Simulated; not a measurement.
Base system: Te (space group P3_121, No. 152; a = 4.3166 Å, c = 5.9549 Å; made of chains).

Calculations: PBEsol/PAW, without spin-orbit coupling.

Before the change:

| Property | Value |
|---|---|
| Volume per atom | 32.03 Å³ |
| Band gap | 0.009 eV (nearly closed) |

One thing is altered: Os takes the place of Te on all its sites, then cell and atoms are relaxed.

Tabulated Pauling electronegativity and covalent radius: Te 2.10, 1.38 Å; Os 2.20, 1.44 Å.

Task: What happens to the volume per atom?

Result: The volume per atom shrinks by 18.09 Å³, from 32.03 Å³ to 13.94 Å³.

Task: How does this affect the band gap?

Result: The band gap, already nearly closed in Te at this level, vanishes: Os is a metal with overlapping bands.

With Te present, leaving out spin-orbit coupling can change the band edges. No phonon test of stability was made. The final runs are not spin-polarised. On relaxing, Os left the chain structure of Te and became face-centred cubic (Fm-3m), so the change in volume includes this change of structure. No dispersion term is included in the PBEsol runs. This is not the structure that Os has at room temperature and ambient pressure. The tiny gap of Te is an underestimate by PBEsol: real trigonal Te is a semiconductor.
